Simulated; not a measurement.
A 53-atom cell of Mo vacancy + Mg on the Mo site in bcc Mo, charge 0, off equilibrium (a step of a relaxation). Level of theory: PBE, PAW (plane waves to 420 eV). 4×4×4 shifted k-points, no spin polarisation. The relaxation began from host sites. No random moves were made, so the site's symmetry is held.

```
53
Lattice="9.482 0.000 0.000 0.000 9.482 0.000 0.000 0.000 9.482" Properties=species:S:1:pos:R:3 pbc="T T T"
Mg     1.526     1.526     1.526
Mo    -0.042    -0.042     3.201
Mo     1.578     1.578     4.714
Mo     0.003     0.003     6.355
Mo     1.577     1.577     7.923
Mo    -0.042     3.201    -0.042
Mo     1.578     4.714     1.578
Mo    -0.021     3.178     3.178
Mo     1.570     4.744     4.744
Mo     0.006     3.154     6.322
Mo     1.579     4.750     7.900
Mo     0.003     6.355     0.003
Mo     1.577     7.923     1.577
Mo     0.006     6.322     3.154
Mo     1.579     7.900     4.750
Mo     0.009     6.326     6.326
Mo     1.570     7.912     7.912
Mo     3.201    -0.042    -0.042
Mo     4.714     1.578     1.578
Mo     3.178    -0.021     3.178
Mo     4.744     1.570     4.744
Mo     3.154     0.006     6.322
Mo     4.750     1.579     7.900
Mo     3.178     3.178    -0.021
Mo     4.744     4.744     1.570
Mo     3.184     3.184     3.184
Mo     4.736     4.736     4.736
Mo     3.154     3.154     6.329
Mo     4.742     4.742     7.906
Mo     3.154     6.322     0.006
Mo     4.750     7.900     1.579
Mo     3.154     6.329     3.154
Mo     4.742     7.906     4.742
Mo     3.155     6.325     6.325
Mo     4.739     7.902     7.902
Mo     6.355     0.003     0.003
Mo     7.923     1.577     1.577
Mo     6.322     0.006     3.154
Mo     7.900     1.579     4.750
Mo     6.326     0.009     6.326
Mo     7.912     1.570     7.912
Mo     6.322     3.154     0.006
Mo     7.900     4.750     1.579
Mo     6.329     3.154     3.154
Mo     7.906     4.742     4.742
Mo     6.325     3.155     6.325
Mo     7.902     4.739     7.902
Mo     6.326     6.326     0.009
Mo     7.912     7.912     1.570
Mo     6.325     6.325     3.155
Mo     7.902     7.902     4.739
Mo     6.326     6.326     6.326
Mo     7.906     7.906     7.906
```

**Question.** Which atoms (counted from 1) feel the largest forces, and how much energy is released by the end of this relaxation?

**Answer.** 
| atom | Fx | Fy | Fz | size (eV/Å) |
|---|---|---|---|---|
| Mg1 | -0.20 | -0.20 | -0.20 | 0.34 |
| Mo12 | -0.01 | 0.16 | -0.01 | 0.16 |
| Mo36 | 0.16 | -0.01 | -0.01 | 0.16 |
| Mo4 | -0.01 | -0.01 | 0.16 | 0.16 |
Relaxation lowers the energy by 0.028 eV.
